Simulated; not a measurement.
A structure of wurtzite CdS, (0001) cell, strained to CdSe (held in plane at the lattice of CdSe) off equilibrium:

```xyz
4
Lattice="4.3828 0.0000 0.0000 -2.1914 3.7956 0.0000 0.0000 0.0000 6.6310" Properties=species:S:1:pos:R:3 pbc="T T T"
Cd     0.0000     2.5304     0.0000
S      0.0000     2.5304     2.4932
Cd     2.1914     1.2652     3.3155
S      2.1914     1.2652     5.8087
```

The numbers are results of PBE (plane waves to 420 eV, PAW), not measurements. No spin–orbit coupling. Its k-point mesh 9×9×5, Fermi–Dirac width 0.01 eV.

What forces act on the atoms (eV/Å, in the order given), and what is the pressure?


```tsv
atom	Fx	Fy	Fz
Cd1	0.000	0.000	-0.448
S2	0.000	0.000	0.448
Cd3	0.000	0.000	-0.448
S4	0.000	0.000	0.448
```

Pressure: -2.22 GPa.
